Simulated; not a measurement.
Step 4 of the relaxation of Si on the Ga site + N vacancy in wurtzite GaN, charge +2: positions (Å) and forces (eV/Å). Calculation: PBE, PAW (plane waves to 420 eV). 2×2×2 shifted k-points, no spin polarisation. The relaxation began from the geometry relaxed at the charge before, with small random moves.

```
95
Lattice="9.6554 0.0000 0.0000 0.0000 11.1491 0.0000 0.0000 0.0000 10.4862" Properties=species:S:1:pos:R:3:forces:R:3 pbc="T T T"
Si     0.0015     1.7750     5.2791    0.0005    0.0033   -0.0223
Ga     0.0006     3.7173     2.5781   -0.0008    0.0396   -0.2940
Ga     1.5948     0.9413     2.6250   -0.0043   -0.0166   -0.1198
Ga     1.6244     4.6408     5.2426    0.2117    0.1802    0.0666
N      0.0001     1.8714     1.9703   -0.0014    0.0353    0.1600
N      1.4558     1.0182     4.6621    0.4947   -0.1436   -0.2709
N      1.6032     4.6414     1.9813   -0.0379   -0.0354    0.0991
Ga     0.0005     1.8567    10.4663   -0.0005    0.0120   -0.0382
Ga     0.0008     3.7047     7.8287   -0.0049    0.1203    0.0803
Ga     1.6301     0.9124     7.8488    0.0832   -0.0627    0.0274
Ga     1.6054     4.6379    10.4648    0.0094    0.0233   -0.0493
N      0.0007     1.8355     7.0310    0.0007    0.1683    0.5065
N      0.0003     3.6973     9.7978    0.0003   -0.0001    0.0329
N      1.5992     0.9350     9.8149   -0.0126    0.0044    0.0102
N      1.6030     4.6281     7.1984   -0.0565   -0.0605   -0.0796
Ga     0.0009     7.4278     5.2488   -0.0072   -0.0324    0.0150
Ga     0.0002     9.2942     2.6150    0.0041   -0.0346   -0.0325
Ga     1.6073     6.5136     2.6084   -0.0070    0.0258   -0.0122
Ga     1.5897    10.2016     5.2605    0.0019   -0.1197    0.0494
N      0.0003     7.4385     1.9707    0.0032   -0.0058    0.0038
N      0.0002     9.2854     4.5928    0.0008    0.0513   -0.0061
N      1.5950     6.4819     4.5878   -0.0443   -0.0619   -0.0016
N      1.6052    10.2426     1.9909   -0.0037    0.0150    0.0168
Ga     0.0005     7.4296    10.4806   -0.0010    0.0018    0.0055
Ga     0.0006     9.2851     7.8783   -0.0005   -0.0361    0.0413
Ga     1.6067     6.5040     7.8623   -0.0002    0.0547    0.0197
Ga     1.6076    10.2237    10.4888    0.0109   -0.0420   -0.0324
N      0.0003     7.4313     7.2169    0.0027   -0.0221   -0.0123
N      0.0004     9.2907     9.8483    0.0000    0.0239   -0.0038
N      1.6078     6.4937     9.8355   -0.0008   -0.0242    0.0030
N      1.6068    10.2146     7.2190   -0.0199    0.0558   -0.0365
Ga     3.2187     1.8699     5.2552    0.0478    0.0531    0.0652
Ga     3.2250     3.7131     2.6070    0.0225    0.0137   -0.0362
Ga     4.8282     0.9202     2.6154   -0.0003   -0.0217   -0.0156
Ga     4.8270     4.6621     5.2437    0.0018    0.0737    0.0615
N      3.2072     1.8497     1.9911   -0.0036    0.0145    0.0147
N      3.2103     3.7108     4.5850   -0.0958   -0.0475   -0.0005
N      4.8290     0.9329     4.5977   -0.0057   -0.0046    0.0013
N      4.8280     4.6453     1.9732   -0.0007   -0.0148    0.0044
Ga     3.2148     1.8532    10.4865    0.0269    0.0015   -0.0259
Ga     3.2247     3.7064     7.8668    0.0545    0.0111    0.0250
Ga     4.8281     0.9157     7.8738    0.0018   -0.0460    0.0432
Ga     4.8279     4.6483    10.4800   -0.0001    0.0365   -0.0041
N      3.2221     1.8505     7.2149   -0.0489    0.0168   -0.0386
N      3.2169     3.7113     9.8395   -0.0105   -0.0040    0.0061
N      4.8283     0.9296     9.8475   -0.0010    0.0088   -0.0018
N      4.8280     4.6380     7.2128   -0.0013   -0.0127   -0.0196
Ga     3.2149     7.4381     5.2422    0.0444   -0.0128    0.0525
Ga     3.2171     9.2967     2.6145    0.0161   -0.0158   -0.0158
Ga     4.8280     6.5099     2.6139    0.0005    0.0185   -0.0197
Ga     4.8280    10.2186     5.2540   -0.0031   -0.0116    0.0125
N      3.2150     7.4360     1.9762   -0.0098   -0.0063    0.0048
N      3.2027     9.3141     4.5957   -0.0189    0.0115   -0.0013
N      4.8279     6.5144     4.5920   -0.0023   -0.0078    0.0010
N      4.8281    10.2186     1.9775   -0.0004    0.0095    0.0010
Ga     3.2177     7.4309    10.4833    0.0167    0.0075   -0.0051
Ga     3.2206     9.2819     7.8709    0.0304   -0.0201    0.0409
Ga     4.8282     6.5012     7.8635   -0.0006    0.0260    0.0357
Ga     4.8282    10.2149    10.4875   -0.0023   -0.0169   -0.0077
N      3.2146     7.4258     7.2133   -0.0116   -0.0069   -0.0254
N      3.2137     9.2923     9.8444   -0.0132    0.0078   -0.0087
N      4.8281     6.5039     9.8377   -0.0009   -0.0140   -0.0144
N      4.8282    10.2124     7.2224   -0.0004    0.0178   -0.0114
Ga     6.4388     1.8690     5.2561   -0.0460    0.0679    0.0589
Ga     6.4308     3.7129     2.6061   -0.0195    0.0157   -0.0238
Ga     8.0608     0.9402     2.6252    0.0127   -0.0011   -0.1222
Ga     8.0234     4.6475     5.2454   -0.1944    0.1654    0.0626
N      6.4490     1.8498     1.9908    0.0045    0.0096    0.0155
N      6.4453     3.7106     4.5849    0.0865   -0.0481   -0.0003
N      8.2021     1.0193     4.6618   -0.5004   -0.1500   -0.2666
N      8.0531     4.6415     1.9823    0.0395   -0.0355    0.0957
Ga     6.4418     1.8531    10.4863   -0.0291    0.0030   -0.0263
Ga     6.4306     3.7062     7.8674   -0.0477    0.0122    0.0246
Ga     8.0269     0.9126     7.8487   -0.0836   -0.0624    0.0272
Ga     8.0509     4.6377    10.4658   -0.0115    0.0257   -0.0563
N      6.4347     1.8504     7.2155    0.0456    0.0166   -0.0401
N      6.4392     3.7115     9.8397    0.0122   -0.0052    0.0099
N      8.0573     0.9351     9.8146    0.0147    0.0034    0.0142
N      8.0530     4.6282     7.1991    0.0513   -0.0561   -0.0754
Ga     6.4389     7.4405     5.2425   -0.0302   -0.0240    0.0513
Ga     6.4390     9.2971     2.6143   -0.0172   -0.0193   -0.0177
Ga     8.0488     6.5142     2.6077    0.0040    0.0223   -0.0067
Ga     8.0663    10.2016     5.2609    0.0046   -0.1164    0.0472
N      6.4409     7.4362     1.9762    0.0073   -0.0049    0.0046
N      6.4532     9.3150     4.5953    0.0189    0.0162   -0.0002
N      8.0601     6.4846     4.5872    0.0396   -0.0591    0.0044
N      8.0511    10.2423     1.9904    0.0001    0.0153    0.0201
Ga     6.4383     7.4311    10.4834   -0.0159    0.0058   -0.0068
Ga     6.4358     9.2823     7.8712   -0.0307   -0.0218    0.0390
Ga     8.0497     6.5045     7.8629   -0.0026    0.0543    0.0241
Ga     8.0488    10.2238    10.4884   -0.0103   -0.0433   -0.0337
N      6.4417     7.4261     7.2135    0.0093   -0.0059   -0.0264
N      6.4426     9.2924     9.8444    0.0150    0.0083   -0.0065
N      8.0483     6.4938     9.8361    0.0021   -0.0255    0.0007
N      8.0497    10.2148     7.2190    0.0189    0.0547   -0.0351
```

The cell's energy here lies 0.047 eV above the relaxed end, reached after 7 steps.
